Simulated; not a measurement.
Surface energy of faces of monoclinic HfO2 in PBE and in r2SCAN, in the program (plane waves, PAW). Symmetric slabs relaxed with PBE from ideal cuts in 1x1 cells (the lowest computed cut and spin start of each face; real faces may reconstruct in larger cells); r2SCAN values are single points on them, with the bulk at the same level. No spin-orbit coupling, no U.

```tsv
face	PBE (J/m²)	r2SCAN (J/m²)
(001) (O ended outermost)	2.14	2.45
(010)	2.39	2.75
(10-1)	1.32	1.62
(100)	1.59	1.89
(101) (2 Hf–O bonds broke)	1.47	?
(11-1)	1.01	1.29
(110)	1.30	1.57
(111)	1.19	1.49
```

Fit a straight line y = a·x + b by least squares to the 7 complete rows (x: PBE (J/m²); y: r2SCAN (J/m²)).

the means are x̄ = 1.5629 and ȳ = 1.8657; Σ(x − x̄)² = 1.5907 and Σ(x − x̄)(y − ȳ) = 1.6651, so a = 1.047 and b = ȳ − a·x̄ = 0.230. The largest residual is 0.021.

What does the line predict for the withheld row, (101) (2 Hf–O bonds broke), and what did the calculation give?

the line gives 1.77; the calculation gave 1.79, a miss of 0.02, of the size of the fitted rows' scatter and rounding.

The program is a quantum-chemistry and plane-wave code.
